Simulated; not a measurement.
germanium (0 0 1) on zinc-blende GaP (0 0 1) (film strained to the substrate, started from cuts of the bulks and a machine-learned relaxation; metallic at this level, with no gap by band count; slabs Ga5P6 and Ge8, which can lie off the formulas)

A periodic stack without vacuum, germanium (0 0 1) on zinc-blende GaP (0 0 1) (film strained to the substrate, started from cuts of the bulks and a machine-learned relaxation; metallic at this level, with no gap by band count; slabs Ga5P6 and Ge8, which can lie off the formulas): substrate slab Ga5P6, film Ge8, surface cells [[1, 0], [1, 1]] and [[1, 0], [1, 1]], film strained by -4.4 and -4.4 %, outermost planes P/P and Ge/Ge as cut, which need not be the usual terminations and can put a slab off its formula.

The start was prepared with a machine-learned potential, and the result is one local minimum, with the in-plane cell held and forces under 0.04 eV/Å; the film can end far from its bulk form.

All values below come from PBE (plane waves to 420 eV, PAW). Scalar-relativistic, without spin–orbit coupling; PBE gaps are too small against experiment. Its k-point mesh 6×6×1, Fermi–Dirac width 0.05 eV.

The interface area is 15.2 Å². The period is 26.94 Å and the heights between the nearest atoms of the two slabs at the two interfaces is 1.39 and 1.57 Å. The Ge–P contacts across the interfaces within 1.22 times the sum of covalent radii comes out as 4, mean 2.45 Å, the spin-polarised check at this geometry comes out as falls back to no moment and the slope of the mean potential energy in the substrate is -7.2 MV/cm × e.

```
Ga5Ge8P6
1.0
    3.89424    -0.00004    -0.00242
    0.00017     3.89370     0.07044
   -0.02206    -0.48548    26.93829
Ga P Ge
5 6 8
Direct
  0.06567   0.09632   0.17829
  0.56501   0.59651   0.07610
  0.06887   0.09689   0.38252
  0.56704   0.59634   0.28039
  0.57046   0.59675   0.48461
  0.06547   0.59667   0.12775
  0.56643   0.09675   0.02540
  0.06795   0.59643   0.33202
  0.56647   0.09646   0.22986
  0.07117   0.59633   0.53642
  0.56962   0.09644   0.43429
  0.57391   0.09621   0.64282
  0.07327   0.09659   0.58786
  0.07396   0.59709   0.75298
  0.57346   0.59615   0.69782
  0.57661   0.09556   0.86343
  0.07610   0.09704   0.80797
  0.06667   0.09648   0.96697
  0.57520   0.59578   0.92364
```
